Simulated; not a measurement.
We look at the formation energy of LaBeH8 (Fm-3m) from the elements. Reaction: La (P6₃/mmc) + Be (hcp) + 4 H2 (gas) → LaBeH8 (Fm-3m). Negative: the products are lower in energy. The value is per atom of the solid.

LaBeH8 (Fm-3m), 10 atoms in the cell; a structure built by hand after a phase known from high pressure, but relaxed here at zero pressure, where it may be held only by its symmetry, k-point mesh 10×10×10 on the run's own vectors.
```xyz
10
Lattice="0.0000 3.1376 3.1376 3.1376 0.0000 3.1376 3.1376 3.1376 0.0000" Properties=species:S:1:pos:R:3 pbc="T T T"
La     0.0000     0.0000     0.0000
Be     3.1376     3.1376     3.1376
H      2.2361     2.2361     2.2361
H      2.2361     4.0390     4.0390
H      4.0390     4.0390     2.2361
H      4.0390     2.2361     4.0390
H      4.0390     2.2361     2.2361
H      4.0390     4.0390     4.0390
H      2.2361     2.2361     4.0390
H      2.2361     4.0390     2.2361
```

La (P6₃/mmc), 4 atoms in the cell, k-point mesh 18×18×6 on the run's own vectors. Conventional cell: a = b = 3.769 Å, c = 12.113 Å, α = β = 90.00°, γ = 120.00°.

Be (hcp, P6₃/mmc), 2 atoms in the cell, k-point mesh 30×30×16 on the run's own vectors. Conventional cell: a = 2.264 Å, b = 2.264 Å, c = 3.563 Å, α = 90.00°, β = 90.00°, γ = 120.00°.

An isolated H2 molecule (singlet) in a box of 11 × 11 × 13 Å.

Computed with an electronic-structure code (plane waves, PAW), the program's default PAW set, cutoff 420 eV, 500 eV for r2SCAN. The structures are at rest with PBE; other levels are single points on them. Neutral cells; Fermi-Dirac smearing of at most 0.10 eV in the solids, energies taken to zero width. The lattices are those relaxed with PBE, so at other levels the solids can be strained, which adds to the spread. A dispersion term (D3(BJ), or D4 for r2SCAN) was computed beside these levels and is taken off wherever the name lacks it. No zero-point or thermal terms. The structures are the rest points that the relaxations reached, not proven lowest. Spin-orbit coupling is left out.

**Question.** Estimate the value that PBE returns for this input.

**Answer.** 0.15 eV/atom, for La (P6₃/mmc) + Be (hcp) + 4 H2 (gas) → LaBeH8 (Fm-3m).

**Question.** List the value at the remaining levels and say how far they part.

**Answer.** 
```
Level   value (eV/atom)  less PBE
------  ---------------  --------
r2SCAN             0.15      0.00
```

The levels shown span only 0.00 eV/atom, too little to tell them apart.

The program is a code for electronic structure.
